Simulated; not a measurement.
## Response to strain in ZnSnP2

The reference is ZnSnP2 in the chalcopyrite structure (space group I-42d, No. 122).

```yaml
crystal:
  lattice:
    - [-2.85117, 2.85117, 5.71777]
    - [2.85117, -2.85117, 5.71777]
    - [2.85117, 2.85117, -5.71777]
  atoms:
    - { symbol: Zn, position: [0.75000, 0.25000, 0.50000] }
    - { symbol: Zn, position: [0.00000, 0.00000, 0.00000] }
    - { symbol: Sn, position: [0.25000, 0.75000, 0.50000] }
    - { symbol: Sn, position: [0.50000, 0.50000, 0.00000] }
    - { symbol: P, position: [0.10277, 0.12500, 0.47777] }
    - { symbol: P, position: [0.64723, 0.62500, 0.52223] }
    - { symbol: P, position: [0.37500, 0.89723, 0.02223] }
    - { symbol: P, position: [0.87500, 0.35277, 0.97777] }
```

Cartesian axes are those of the cell as printed.

Strains are applied to the cell and any free atomic positions relax; under biaxial strain the out-of-plane vector relaxes too.

Levels (PAW): PBE (420 eV, no SOC); r2SCAN (500 eV, spin-orbit coupling left out).

The base cell above is that of PBE; each level relaxes its own structures.

Notes on the quantities. energy relative to the base: free energy F.

```json
[
 {"case": "biaxial strain −0.23 %, plane normal [001], relaxed out of plane", "energy relative to the base, PBE": "+0.1 meV/atom", "energy relative to the base, r2SCAN": "+0.1 meV/atom"},
 {"case": "biaxial strain +2.22 %, plane normal [001], relaxed out of plane", "energy relative to the base, PBE": "+7.0 meV/atom", "energy relative to the base, r2SCAN": "+7.5 meV/atom"},
 {"case": "isotropic strain −2.83 %", "energy relative to the base, PBE": "+38 meV/atom", "energy relative to the base, r2SCAN": "+41 meV/atom"},
 {"case": "uniaxial strain ε_zz = −5.79 %", "energy relative to the base, PBE": "+26 meV/atom", "energy relative to the base, r2SCAN": "+28 meV/atom"},
 {"case": "tensor shear ε_yz = +1.85 %", "energy relative to the base, PBE": "+5.0 meV/atom", "energy relative to the base, r2SCAN": "+5.5 meV/atom"},
 {"case": "tensor shear ε_yz = +2.44 %", "energy relative to the base, PBE": "+8.8 meV/atom", "energy relative to the base, r2SCAN": "+9.6 meV/atom"}
]
```

The two levels differ by at most about 3.9 meV/atom. They put the cases in the same order.

Whether these cells are dynamically stable was not tested.
